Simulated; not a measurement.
## C11b WSi2: properties by level of theory

Reference values: lattice constant a 3.214 Å (measured, temperature not stated, not corrected to a static lattice; as tabulated in Pavlosiuk et al. (2022), arXiv:2202.05362); lattice parameter c 7.831 Å (measured, temperature not stated, not corrected to a static lattice; as tabulated in Pavlosiuk et al. (2022), arXiv:2202.05362).

```
level (code)        equilibrium lattice constant a (Å)  lattice parameter c (Å)  bulk modulus (GPa)  band gap (eV)
------------------  ----------------------------------  -----------------------  ------------------  -------------
BLYP                                    3.285                    7.947                 182           0.00
PBE+SOC                                 3.229                    7.865                 216           0.00
PBE-D4                                  3.197                    7.807                 233           0.00
r²SCAN                                  3.211                    7.804                 232           0.00
r²SCAN-D4                               3.202                    7.787                 238           0.00
```

Differences from the reference values (errors of the level alone only where the reference is corrected to a static lattice):

| level | lattice constant a (%) | lattice parameter c (%) |
|---|---|---|
| BLYP | +2.21 | +1.48 |
| PBE+SOC | +0.47 | +0.43 |
| PBE-D4 | -0.53 | -0.31 |
| r²SCAN | -0.09 | -0.34 |
| r²SCAN-D4 | -0.37 | -0.56 |

Nearest: lattice constant a, not ranked (reference at room or unstated temperature); lattice parameter c, not ranked (reference at room or unstated temperature).

Computed values are for a static lattice. Levels without +SOC have no spin–orbit coupling; where heavier elements are present it shifts gaps, mostly down, and can invert bands. A gap of zero means that the bands touch or overlap; how far they overlap is not shown.  Lattice constants and bulk moduli are from each level's own equation of state. Band gaps are at the measured cell; PBE-D4 at the level's own relaxed cell; r²SCAN-D4 at the level's own equilibrium cell. Cutoffs differ between the levels. The program's density-functional and Hartree–Fock values are scalar-relativistic unless marked +SOC, with PAW data made under PBE.

The program's density-functional and Hartree–Fock values are scalar-relativistic unless marked +SOC, with PAW data made under PBE.

Differences are worked out from the printed values.

Computed values are for the static lattice.

The program is a quantum-chemistry and plane-wave code.
